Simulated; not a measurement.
MgO (model structure, from the WC type, P-6m2, No. 187), treated with HSE06 (PAW).

Excerpt of the program's output:

```
WARN output.stress: scf.convergence.dr2_threshold = 1e-7 eV (the SCF's general default) is looser than the 2e-10 eV advised for a printed stress (1e-10 eV for …
WARN output.stress: scf.exx.energy_threshold = 1e-6 eV is looser than the 2e-8 eV advised for a stress under a hybrid functional (1e-8 eV for each atom of the …
Crystal: 2 atoms, lattice volume = 19.315 Å³
Basis set: ecut = 500 eV, 465 PW (Γ), exchange–correlation on 48×48×40 points (8 copies of the dense FFT grid, shifted against one another)
Bands: 12, of which v1, the nominal top of the filled ones, is band 8 counted from 1 (7 counted from 0)
Symmetry: 12 space group operations
Space group: P-6m2 (ITA 187), of the structure as read, at distance tolerance 2.7e-5 Å
k-points: 114 of 1440 (time reversal used)
SCF iter   1: F=—  HF=-2493.457026 eV  |F-HF|=—  |Δ(HF+E_count)|=         —  Δρ=2.15e-3  dr2=6.85e-4
SCF iter   2: F=-2493.457126 eV  HF=-2493.457099 eV  |F-HF|=2.65e-5  |Δ(HF+E_count)|=   7.34e-5  Δρ=9.81e-4  dr2=1.15e-4
Crystal: 2 atoms, lattice volume = 19.315 Å³
Initial density: handed on by an earlier stage of this run
  ...
Crystal: 2 atoms, lattice volume = 19.315 Å³
SCF iter   2: F=—  HF=-2493.621377 eV  |F-HF|=—  |Δ(HF+E_count)|=   1.19e-6  Δρ=1.13e-5  dr2=3.60e-8
SCF iter   3: F=-2493.621377 eV  HF=-2493.621377 eV  |F-HF|=1.94e-10  |Δ(HF+E_count)|=   9.67e-8  Δρ=5.47e-6  dr2=2.16e-9
SCF 3 converged in 3 iterations: F = -2493.621377 eV  dr2 = 2.16e-9
Free energy (F): -2493.621377 eV
Internal energy: -2493.621377 eV  (E = F + TS)
E sigma→0 (E₀):  -2493.621377 eV
Fermi energy:    9.709548 eV
--- Stress (GPa, compression-positive) ---
       -0.302633      -0.000000       0.000000
       -0.000000      -0.302633       0.000000
        0.000000       0.000000      -0.854650
  P = ⅓ Tr σ = -0.4866 GPa (-4.866 kbar)
```

Problem. Write an input file that produces this run.

Solution. This is not unique; one that fits is 
Input:
```yaml
crystal:
  lattice:
    - [2.9017372085, 0.0, 0.0]
    - [-1.4508686043, 2.5129781377, 0.0]
    - [0.0, 0.0, 2.6487551156]
  atoms:
    - { symbol: Mg, position: [0.0, 0.0, 0.0] }
    - { symbol: O, position: [0.6666666667, 0.3333333333, 0.5] }
kpoints:
  mp_grid: { grid: [12, 12, 10] }
hamiltonian:
  xc: hse06
  pseudopotentials: { kind: paw }
  dispersion: none
scf:
  occupations: { method: fermi_dirac, width: 0.05 }
output:
  forces: true
  stress: true
  eigenvalues: true
basis:
  ecutwfc: 500
  ecutrho_ratio: 4
  xc_grid: 2
magnetization:
  spin_polarized: false
```

The PAW data were made under PBE.

Note: the cell keeps the symmetry of its start, so it can be a saddle point. Note: cell and atoms aren't relaxed at this level (pressure -0.5 GPa).

The result took roughly 2.1 core-minutes.

A model structure was made by putting elements into a prototype or built by hand; it is no filed structure, need not be a known phase, and can be a saddle point held by its symmetry.
